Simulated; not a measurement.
Consider BaTiO₃ in the cubic perovskite structure (space group Pm-3m, No. 221; a = 3.970 Å). Axes: x, y, z lie along the cube axes.

Calculations: PBEsol/PAW, spin-orbit coupling left out.

Perturbation: tensor shear ε_xy = +1.67 % (engineering shear γ = 0.0334); the atoms relax in the strained cell.

Q: How does this affect the energy relative to the base?

A: The energy goes up by 5.5 meV/atom.

Q: Predict the new stress.

A: The stress (xx, yy, zz, yz, xz, xy; compression positive) comes out as (0.13, 0.13, 0.06, 0.00, 0.00, -4.21) GPa.

No phonon test of stability was made. All final runs are without spin polarisation. Many cubic perovskites are stable only at high temperature; tilts and polar distortions were not tested. This is not the structure that BaTiO3 has at room temperature and ambient pressure.
